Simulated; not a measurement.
## GaAs (P4/mmm): band-structure transport figures

Data:

```xyz
2
Lattice="2.6858 0.0000 0.0000 0.0000 2.6858 0.0000 0.0000 0.0000 5.3444" Properties=species:S:1:pos:R:3 pbc="T T T"
Ga     0.0000     0.0000     2.6722
As     0.0000     0.0000     0.0000
```

These are r2SCAN, rigid bands (plane waves, PAW, scalar-relativistic) values and carry that method's errors. Condition of this run: functional r2SCAN on the same cell. Cell: cell and atoms relaxed with PBEsol.

```json
{
 "density of states at the Fermi level": "0.777 states/(eV·cell), both spins",
 "bare Sommerfeld coefficient": "0.92 mJ/(mol of atoms·K²)",
 "drude_plasma_energy": "11.6 (x), 11.6 (y), 8.1 (z) eV",
 "root-mean-square Fermi velocity": "1.5e6 m/s",
 "resistivity times τ": "3.6 (x), 3.6 (y), 7.5 (z) ×10⁻²² Ω·m·s"
}
```

A metal at this level (no band gap); rigid bands, thermally averaged at 300 K, both spins. Spin-orbit coupling is left out. τ is one relaxation time for all states.

GaAs (P4/mmm) is not the form stable at room temperature and pressure; it is a metastable, high-pressure, high- or low-temperature or hypothetical form.
